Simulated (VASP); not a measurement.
**GaAs: energy against strain**

GaAs (zinc blende, F-43m, 22.716 Å³/atom and stress up to 0.18 GPa in the relaxed cell, cube axes along x, y and z) under a strain ε along a cube axis (axis z), the other axes held. r2SCAN in VASP (plane waves, PAW), 480 eV, 10×10×10 Γ-centred mesh, Gaussian smearing 0.05 eV; ions are relaxed, or left where forces stay under 0.02 eV/Å, within the symmetry of each cell.

Here s stands for strain and y for E less E0.

| strain (%) | E less E0 (meV/atom) |
|---|---|
| -1.50 | 2.28 |
| -1.00 | 1.08 |
| -0.50 | 0.34 |
| 0.00 | 0.00 |
| 0.50 | 0.07 |
| 1.00 | 0.56 |
| 1.50 | 1.45 |
| 3.00 | ? |

The 7 complete rows are fitted with a parabola, y against s. Least squares gives y = -0.004 - 0.2714·s + 0.8295·s². Residuals (row less fit): 0.011, -0.017, 0.001, 0.004, 0.002, 0.006, -0.005; standard error 0.011 (degrees of freedom: 4). Twice the quadratic coefficient over the volume, 2 × 0.8295 meV × 10⁴ × 0.1602 / 22.716 Å³, is the elastic constant C11 = 117.0 ± 0.7 GPa (± standard error of the fit, which holds the terms cut off).

Problem. Predict the withheld y at s = 3.00 from the fit, and compare with the calculation.

Solution. y = -0.004 - 0.2714 × 3.0 + 0.8295 × 3.0² = 6.647 meV/atom. The calculation gives 6.50 meV/atom, 0.147 meV/atom below the prediction (2.3 % of the range of y in the table). The row lies outside the fitted rows, so this is an extrapolation. From the scatter of the fitted rows alone, a prediction at this place has a standard error of 0.042 meV/atom, so the miss is 3.5 times that.

A polynomial of degree 3 through the 12 other runs of the series gives 6.47 there, so most of the miss is curvature that the fit leaves out. Rows are the converged runs of the series near zero and its far end; series whose fitted rows scatter by over a few per cent of the range, as at a crossing or softening among them, aren't shown in this form, nor equations of state whose B0' disagrees with the runs' pressures. Most that stay on the fit to the last digits aren't either.
